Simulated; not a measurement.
**Carrier doping in LaCuSeO**

The parent structure is LaCuSeO (space group P4/nmm, No. 129).

```cif
data_Cu2La2O2Se2
_chemical_formula_sum 'La2 Cu2 Se2 O2'
_space_group_name_H-M_alt 'P4/nmm :1'
_space_group_IT_number 129
_space_group_name_Hall 'P 4ab 2ab -1ab'
_cell_length_a 4.01623
_cell_length_b 4.01623
_cell_length_c 8.63667
_cell_angle_alpha 90.000
_cell_angle_beta 90.000
_cell_angle_gamma 90.000
loop_
_space_group_symop_operation_xyz
  'x, y, z'
  '-y+1/2, x+1/2, z'
  '-x, -y, z'
  'y+1/2, -x+1/2, z'
  'x+1/2, -y+1/2, -z'
  '-y, -x, -z'
  '-x+1/2, y+1/2, -z'
  'y, x, -z'
  '-x+1/2, -y+1/2, -z'
  'y, -x, -z'
  'x+1/2, y+1/2, -z'
  '-y, x, -z'
  '-x, y, z'
  'y+1/2, x+1/2, z'
  'x, -y, z'
  '-y+1/2, -x+1/2, z'
loop_
_atom_site_label
_atom_site_type_symbol
_atom_site_symmetry_multiplicity
_atom_site_Wyckoff_symbol
_atom_site_fract_x
_atom_site_fract_y
_atom_site_fract_z
_atom_site_occupancy
La1 La 2 c 0.50000 0.00000 0.14275 1
Cu1 Cu 2 b 0.50000 0.50000 0.50000 1
Se1 Se 2 c 0.00000 0.50000 0.33139 1
O1 O 2 a 0.00000 0.00000 0.00000 1
```

Carriers are added at fixed cell with a uniform background; the Fermi–Dirac width is that of 300 K.

Calculations: PBEsol/PAW, no SOC.

Notes on the quantities. Fermi level from band edge: Fermi level relative to the doped band's edge (positive inside the band; to 0.05 eV).

```json
[
 {"variant": "undoped", "Fermi level from band edge": "–", "largest internal atomic displacement": "–", "gap between the host's bands": "1.42 eV"},
 {"variant": "electrons 2.0×10^21 cm⁻³", "Fermi level from band edge": "+0.60 eV", "largest internal atomic displacement": "0.015 Å", "gap between the host's bands": "1.42 eV"},
 {"variant": "electrons 3.0×10^21 cm⁻³", "Fermi level from band edge": "+0.65 eV", "largest internal atomic displacement": "0.020 Å", "gap between the host's bands": "1.42 eV"},
 {"variant": "electrons 1.0×10^22 cm⁻³", "Fermi level from band edge": "+0.65 eV", "largest internal atomic displacement": "0.126 Å", "gap between the host's bands": "1.51 eV"},
 {"variant": "holes 2.0×10^21 cm⁻³", "Fermi level from band edge": "+0.25 eV", "largest internal atomic displacement": "…", "gap between the host's bands": "1.52 eV"},
 {"variant": "holes 3.0×10^21 cm⁻³", "Fermi level from band edge": "+0.35 eV", "largest internal atomic displacement": "…", "gap between the host's bands": "1.57 eV"},
 {"variant": "holes 1.0×10^22 cm⁻³", "Fermi level from band edge": "+0.65 eV", "largest internal atomic displacement": "0.122 Å", "gap between the host's bands": "1.88 eV"}
]
```

What belongs in the blanks?


- holes 2.0×10^21 cm⁻³, largest internal atomic displacement: 0.025 Å
- holes 3.0×10^21 cm⁻³, largest internal atomic displacement: 0.037 Å

Carriers are added with a uniform compensating background; total energy and stress of such cells depend on the potential's zero and are not compared; many-body gap narrowing is missing at this level. Stability against distortions was not tested. No Hubbard U is applied. All final runs are without spin polarisation.
